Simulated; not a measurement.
Start of a relaxation of zinc-blende CdTe (1 1 1) on zinc-blende HgTe (1 1 1) (film strained to the substrate, started from cuts of the bulks and a machine-learned relaxation), prepared with a machine-learned potential:

```
CELL_PARAMETERS angstrom
      4.70179     0.00000     0.02342
      2.35090     4.07187     0.04811
     -2.21908    -1.12182    27.20250
ATOMIC_POSITIONS crystal
  Hg 0.16799 0.42212 0.05882
  Hg 0.60298 0.79985 0.19932
  Hg 0.98308 0.17703 0.34004
  Hg 0.30561 0.52368 0.48257
  Te 0.51468 0.75918 0.09255
  Te 0.94580 0.14091 0.23405
  Te 0.32661 0.51782 0.37724
  Te 0.66627 0.83601 0.52275
  Cd 0.68020 0.76858 0.62630
  Cd 0.01882 0.10036 0.76826
  Cd 0.44395 0.47614 0.91029
  Te 0.02599 0.11053 0.66318
  Te 0.36409 0.44149 0.80115
  Te 0.78765 0.81521 0.94015
```

All values below come from PBE (plane waves to 420 eV, PAW). No spin–orbit coupling; the runs are not spin-polarised. Its k-point mesh 6×6×1, Fermi–Dirac width 0.05 eV.

Held fixed: cell quantities a, b, gamma; free forces relaxed under 0.04 eV/Å.

### Question
What does it relax into, and how much energy is released?

### Answer
The energy falls by 0.698 eV, and the end is very nearly trigonal (P3m1), with bilayers in zinc-blende stacking throughout. Small distortions left by the relaxation make a strict symmetry search return P1.

```
CELL_PARAMETERS angstrom
      4.70185     0.00069     0.00004
      2.35051     4.06730     0.20329
     -2.35264    -0.00192    26.81537
ATOMIC_POSITIONS crystal
  Hg 0.02328 0.61708 0.05401
  Hg 0.45416 0.90172 0.19755
  Hg 0.88309 0.18739 0.34112
  Hg 0.31057 0.47365 0.48436
  Te 0.38078 0.93863 0.09022
  Te 0.81132 0.22328 0.23361
  Te 0.23987 0.50908 0.37692
  Te 0.66706 0.79574 0.51975
  Cd 0.73747 0.76052 0.62684
  Cd 0.16522 0.04616 0.76893
  Cd 0.59407 0.33184 0.91115
  Te 0.09408 0.08227 0.66177
  Te 0.52183 0.36808 0.80402
  Te 0.95092 0.65348 0.94641
```
